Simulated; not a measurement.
The parent structure is Li2Se in the anti-fluorite structure (space group Fm-3m, No. 225; a = 6.006 Å).

Structures relaxed with PBE, no SOC.

Base:

Simulated powder pattern, Cu Kα1, λ = 1.54056 Å (kinematic, ideal powder, no thermal factors, no anomalous dispersion; the 14 strongest lines at most, above 2 %, up to 2θ = 90°):

```
2θ (°)  I/Imax (%)    hkl
------  ----------  -----
25.67          100  (111)
29.72           39  (200)
42.54           48  (220)
50.34           46  (311)
52.75           10  (222)
61.73          7.9  (400)
67.97           18  (331)
69.99           13  (420)
77.85           16  (422)
83.58           14  (511)
```

After one change:

Simulated powder pattern, Cu Kα1, λ = 1.54056 Å (kinematic, ideal powder, no thermal factors, no anomalous dispersion; the 14 strongest lines at most, above 2 %, up to 2θ = 90°):

```json
[
 {"2θ (°)": "26.34", "I/Imax (%)": "100"},
 {"2θ (°)": "30.51", "I/Imax (%)": "39"},
 {"2θ (°)": "43.69", "I/Imax (%)": "48"},
 {"2θ (°)": "51.74", "I/Imax (%)": "45"},
 {"2θ (°)": "54.23", "I/Imax (%)": "9.9"},
 {"2θ (°)": "63.51", "I/Imax (%)": "7.7"},
 {"2θ (°)": "69.99", "I/Imax (%)": "18"},
 {"2θ (°)": "72.09", "I/Imax (%)": "13"},
 {"2θ (°)": "80.26", "I/Imax (%)": "16"},
 {"2θ (°)": "86.26", "I/Imax (%)": "14"}
]
```

### Question
What was done to the base?
(A) pressure 1.5 GPa
(B) pressure 3 GPa
(C) pressure −1 GPa
(D) pressure 0.3 GPa

### Answer
B, pressure 3 GPa. Its volume per atom is 16.72 Å³ against 18.06 Å³, and its space group is Fm-3m (No. 225).

Load acts through the strain it causes; cell and atoms are relaxed under it. No phonon test of stability was made.
